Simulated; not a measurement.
Base system: Zn in the hcp (Mg type) structure (space group P6_3/mmc, No. 194; a = 2.636 Å, c = 4.657 Å).

All numbers come from PBEsol/PAW, without spin-orbit coupling.

For the base:

* **Lattice parameter a**: 2.636 Å

Modification: a hydrostatic pressure of 1.5 GPa.

**Question.** What happens to the lattice parameter a?

**Answer.** The lattice parameter a falls by 0.010 Å to 2.626 Å.

Load acts through the strain it causes; cell and atoms are relaxed under it. Stability against distortions was not tested.
